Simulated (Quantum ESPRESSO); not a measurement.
Checking a run of Quantum ESPRESSO on Sb₂S₃ (Pnma, 20 atoms in the cell). The aim is a self-consistent single point with DFT, PBE, plane waves, GBRV 1.5 ultrasoft (PBE) pseudopotentials.

Cell that was meant: a = 11.5228 Å, b = 3.7544 Å, c = 11.1000 Å, α = 90.00°, β = 90.00°, γ = 90.00°.

Part of the input:

```fortran
/
&system
 ibrav = 8
 celldm(1) = 11.5228166942
 celldm(2) = 0.325821321527
 celldm(3) = 0.963307111046
 nat = 20
 ntyp = 2
 ecutwfc = 40
```

Output, abridged:

```
     G-vector sticks info
     --------------------
     sticks:   dense  smooth     PW     G-vecs:    dense   smooth      PW
   [... lines left out ...]
        k(   10) = (  -0.5000000   0.7672917  -0.5190453), wk =   0.2500000
        k(   11) = (  -0.5000000  -1.5345834   0.0000000), wk =   0.1250000
        k(   12) = (  -0.5000000  -1.5345834  -0.5190453), wk =   0.1250000

     Dense  grid:    22927 G-vectors     FFT dimensions: (  54,  18,  50)

     Smooth grid:    16465 G-vectors     FFT dimensions: (  48,  16,  48)

     Initial potential from superposition of free atoms

     starting charge     183.9995, renormalised to     192.0000
     Self-consistent Calculation

     iteration #  1     ecut=    40.00 Ry     beta= 0.70

     total energy              =   -1633.73127891 Ry
     estimated scf accuracy    <      12.27054178 Ry

     iteration #  2     ecut=    40.00 Ry     beta= 0.70

     total energy              =   -1632.47571146 Ry
     estimated scf accuracy    <      15.87837731 Ry

     iteration #  3     ecut=    40.00 Ry     beta= 0.70

     total energy              =   -1635.94272699 Ry
     estimated scf accuracy    <      14.21756430 Ry

   [... 8 blocks of this kind left out ...]

     iteration # 12     ecut=    40.00 Ry     beta= 0.70

     total energy              =   -1637.76765621 Ry
     estimated scf accuracy    <          2.0E-09 Ry

     iteration # 13     ecut=    40.00 Ry     beta= 0.70
     End of self-consistent calculation

     the Fermi energy is    72.3846 ev

!    total energy              =   -1637.76765621 Ry
     estimated scf accuracy    <          6.7E-11 Ry
     smearing contrib. (-TS)   =      -0.00001428 Ry
     internal energy E=F+TS    =   -1637.76764193 Ry

     convergence has been achieved in  13 iterations

     Forces acting on atoms (cartesian axes, Ry/au):

     atom    1 type  1   force =    -6.85366401   -0.00000000    4.40846125
     atom    2 type  1   force =     6.85366401    0.00000000   -4.40846125
     atom    3 type  1   force =     6.85366401    0.00000000    4.40846125
     atom    4 type  1   force =    -6.85366401    0.00000000   -4.40846125
   [... lines left out ...]

     Total force =    34.126639     Total SCF correction =     0.000079

          total   stress  (Ry/bohr**3)                   (kbar)     P=    69025.81
   0.42688088   0.00000000   0.00000000        62796.35        0.00        0.00
   0.00000000   0.51520313   0.00000000            0.00    75789.00        0.00
   0.00000000   0.00000000   0.46559977            0.00        0.00    68492.09

   JOB DONE.
```

Task: Can these results be used? Check the input.

Result: The run is not sound. The fault is this: cell lengths typed in angstrom where bohr is read. Bohr and ångström differ by a factor of 1.89; the cell that the program reads is then far too large or far too small. To fix it, give the lengths in the unit that the key or card expects. The run converged in 13 iterations without an error; against the sound input the free energy goes up by 89.3 eV/atom, the pressure goes from 6.87 to 6903 GPa, the largest force goes from 1.035 to 219.5 eV/Å and no clean gap remains on the mesh (levels overlap or are partly filled), against 1.29 eV before.

An input that runs soundly differs in these lines (not the only fix; some lines may just follow from the change or write a value another way):
```diff
- celldm(1) = 11.5228166942
- celldm(2) = 0.325821321527
- celldm(3) = 0.963307111046
+ celldm(1) = 21.7749683142
+ celldm(2) = 0.325821281376
+ celldm(3) = 0.963307149632
```

With that input, the run converged in 14 iterations: free energy E − TS -24069.7667 eV; top of the valence band (on the code's own zero) 7.60 eV; gap on the k-point mesh 1.29 eV; pressure 6.87 GPa; largest force (vector length) 1.035 eV/Å (DFT, PBE, plane waves, GBRV 1.5 ultrasoft (PBE) pseudopotentials).

On the sound input: the starting cell comes from a database of computed structures (which also holds hypothetical and non-ambient phases and stackings), without a prior relaxation at this level. Its lattice was rescaled by a random factor within 2.5 % of one. Spin-orbit coupling is off. With a pressure of about 7 GPa the cell is away from its equilibrium volume at this level. Forces in this geometry exceed 1 eV/Å.
